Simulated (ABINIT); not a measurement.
# Short convergence ladders for NaI (Fm-3m, 2 atoms in the cell)

```
CELL_PARAMETERS angstrom
      0.00000     3.24471     3.24471
      3.24471     0.00000     3.24471
      3.24471     3.24471     0.00000
ATOMIC_POSITIONS crystal
  Na 0.00000 0.00000 0.00000
  I  0.50000 0.50000 0.50000
```

Base method: LDA (PW92), PAW (JTH v2.0 LDA PAW) (plane waves; ABINIT 10.0.3).

Base settings: pseudos = [Na.LDA_PW-JTH.xml, I.LDA_PW-JTH.xml]; ecut = 30 Ha; pawecutdg = 60 Ha; pawxcdev = 0; occopt = 3; tsmear = 0.01 eV; ngkpt = 3 3 3; nshiftk = 1; shiftk = 0 0 0; potentials = JTH v2.0 LDA PAW.

The count of work is k-points × plane waves × bands × iterations; it is no time. 

**The force threshold of a relaxation**

On NaI (I4mm, 2 atoms in the cell): one atom moved by 0.15 angstrom.

In this ladder: ionmov = 22; ntime = 40.

The mesh stays at the base's, so the ladder's end is converged at best in this setting alone.

Only quantities that move along the ladder and can be compared are tabulated.

```csv
tolmxf,free energy less the last step's (meV/atom),largest force left (eV/Å),relaxation steps
0.00389 Ha/bohr,3.84,0.1079,1
0.00194 Ha/bohr,2.05,0.0737,4
0.000972 Ha/bohr,0.31,0.0263,6
0.000583 Ha/bohr,0.31,0.0263,6
0.000389 Ha/bohr,0.01,0.0053,7
0.000194 Ha/bohr,0.01,0.0053,7
9.72e-05 Ha/bohr,0.00,0.0021,8
3.89e-05 Ha/bohr,0.00,0.0001,9
1.94e-05 Ha/bohr,0.00,0.0001,9
```

The first row is the displaced start itself: its largest force already lies below the threshold, so no atom moves.

Coarsest tolmxf that holds the largest force left within 0.01 eV/Å of the last step, with all finer ones: 0.000389 Ha/bohr; the step before is off by 0.026 eV/Å.

Coarsest tolmxf that holds the free energy within 0.5 meV/atom of the last step, with all finer ones: 0.000972 Ha/bohr; the step before is off by 2.0 meV/atom.

Two neighbours can agree and both be off: 0.000972 Ha/bohr and 0.000583 Ha/bohr differ by 0.00 meV/atom in the free energy, yet lie about 0.31 meV/atom from the last step.

**The size of the supercell around a displaced atom**

On NaI (Fm-3m, 4 atoms in the cell), and larger cells.

Steps: 2 x 1 x 1 supercell, one I atom moved by 0.02 angstrom along z; 2 x 2 x 1 supercell, one I atom moved by 0.02 angstrom along z; and so on, with the mesh cut from 3 to 2 points along each doubled axis, which samples that axis somewhat more densely than before.

Only quantities that move along the ladder and can be compared are tabulated.

```csv
atoms,largest change of a force by the displacement (eV/Å),count of work / last
4,0.0196,0.25
8,0.0246,0.81
16,0.0250,1.0
```

Smallest size that holds the largest change of a force by the displacement within 0.002 eV/Å of the last step, with all finer ones: 8; the step before is off by 0.0053 eV/Å.

On the base run: the starting cell has typed, rounded lattice constants, without a prior relaxation at this level. Its lattice was rescaled by up to half a per cent.
